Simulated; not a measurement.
The reference is BeSe in the zinc blende structure (space group F-43m, No. 216; a = 5.178 Å). Axes: x, y, z lie along the cube axes.

All numbers come from PBE (plane waves to 420 eV, PAW, no spin-orbit coupling).

Strains are applied to the cell and any free atomic positions relax; under biaxial strain the out-of-plane vector relaxes too.

One change was made to it. Results:

The valence-band top at Γ (three highest levels, from the VBM) becomes 0.00, 0.00, -0.26 eV (base: 0.00, 0.00, 0.00 eV); the smallest direct gap rises by 0.14 eV to 4.36 eV; the band gap decreases by 0.25 eV to 2.42 eV; the electron mass goes from 0.90 mₑ along k, 0.27 mₑ across (at X) to 0.85 mₑ along k, 0.27 mₑ across (at X).

Question: What was done to the base?
A) biaxial strain +0.50 %, plane normal [001], relaxed out of plane
B) biaxial strain −3.00 %, plane normal [001], relaxed out of plane
C) biaxial strain −2.50 %, plane normal [001], relaxed out of plane
D) biaxial strain −1.00 %, plane normal [001], relaxed out of plane

Answer: C, biaxial strain −2.50 %, plane normal [001], relaxed out of plane. For comparison, the band gap in the other runs: biaxial strain +0.50 %, plane normal [001], relaxed out of plane gives 2.62 eV; biaxial strain −3.00 %, plane normal [001], relaxed out of plane gives 2.36 eV; biaxial strain −1.00 %, plane normal [001], relaxed out of plane gives 2.58 eV.

Effective masses come from finite differences of ±0.01 Å⁻¹. Along k means along the line from Γ to the band edge. No phonon test of stability was made.

The program is a quantum-chemistry and plane-wave code.
